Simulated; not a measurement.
Given:

```yaml
crystal:
  lattice:
    - [0.00000, 2.85909, 2.85909]
    - [2.85909, 0.00000, 2.85909]
    - [2.85909, 2.85909, 0.00000]
  atoms:
    - { symbol: Ge, position: [0.00000, 0.00000, 0.00000] }
    - { symbol: Ge, position: [0.25000, 0.25000, 0.25000] }
```

Method: PBE with spin-orbit coupling, rigid bands (plane waves, PAW). Condition of this run: hydrostatic pressure of -1.4 GPa (compression positive) (the target of the PBEsol relaxation; PBE itself gives +1.4 GPa on this cell). How the cell was made: cell and atoms relaxed with PBEsol, then loaded as said.

Question: Is this a good metal at this level?

Answer: No. No gap shows, but r2SCAN opens one on the same cell, so the missing gap may be the functional's error (that test had no spin-orbit coupling). N(E_F) = 0.0190 states/eV a cell at 300 K and the Drude plasma energy along the best axis is 0.34 eV, far under that of a simple or noble metal.
